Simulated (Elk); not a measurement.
# Converging the basis cutoff: GaAs (R3m, 2 atoms in the cell)

```
GaAs
1.0
    0.00000     2.83913     2.83913
    2.83913     0.00000     2.83913
    2.83913     2.83913     0.00000
Ga As
1 1
Direct
  0.00508   0.00508   0.00508
  0.25000   0.25000   0.25000
```

Method of the run: PBEsol, all-electron FP-LAPW, Elk's shipped species files, APW+lo basis with extra local orbitals run with Elk.

Base settings: xctype = 22; rgkmax = 7.5; stype = 3; swidth = 0.000734986 Ha; ngridk = 3 3 3; gmaxvr = 16 1/bohr; nxlo = 2; lorbcnd = true; lmaxi = 3.

The mesh stays at the base's, so the ladder's end is converged at best in this setting alone.

Only quantities that move along the ladder and can be compared are tabulated; the gap is left out on so coarse a mesh.

The starting cell has typed, rounded lattice constants, without a prior relaxation at this level. Its lattice was rescaled by up to half a per cent. One atom was moved a little off its site on purpose. Values depend on the basis (sphere radii, cutoffs, local orbitals), which need not be converged.

```csv
rgkmax,free energy less the last step's (meV/atom)
4.44,3059.79
4.74,2148.81
5.03,1663.90
5.3,1306.14
5.56,991.57
5.81,747.79
6.27,421.37
6.71,252.24
7.12,145.24
7.5,90.14
7.87,53.17
8.22,30.36
8.71,13.81
9.19,5.22
9.92,0.00
```

Coarsest rgkmax that holds the free energy within 2 meV/atom: not settled: the last two steps still differ by 5.2 meV/atom, over half the tolerance, so the ladder does not show it.
